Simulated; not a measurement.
## How well does each level of theory give the band gap of Ca₂ZnN₂ (I4/mmm, No. 139)?

Reference value: 1.6 eV (measured, temperature not stated, no zero-point or thermal correction; as tabulated in Kumar and Gautam (2023), arXiv:2209.12458).

Which of these levels comes closest to the reference?
(A) PBE0
(B) r²SCAN
(C) r²SCAN0
(D) HSE06

D, HSE06

```tsv
level (code)	value (eV)	cell (Å³/atom)	difference (eV)
r²SCAN	1.01 (indirect)	15.95	-0.59
HSE06	1.60 (indirect)	15.62	0.00
PBE0	2.30 (indirect)	15.62	+0.70
r²SCAN0	2.49 (indirect)	15.62	+0.89
```

Closest of the ranked levels: HSE06 (0.00 eV). Once the reference is moved by up to 0.15 eV (a margin picked here for doubts on the reference and the settings, and for temperature and zero-point motion) and values within 0.03 eV count as equal, the farthest can be r²SCAN0 (+0.89 eV) or r²SCAN (-0.59 eV). Of the ranked levels only HSE06 lands within 0.3 eV.

Semilocal Kohn–Sham gaps run low as a rule, and all computed gaps are for a static lattice, while measured ones hold electron–phonon shifts unless said otherwise.  Values are at the PBEsol cell; r²SCAN at the level's own equilibrium cell. Cutoffs and k meshes differ between the levels. The program's density-functional and Hartree–Fock values are scalar-relativistic unless marked +SOC, with PAW data made under PBE.

Differences are worked out from the printed values.
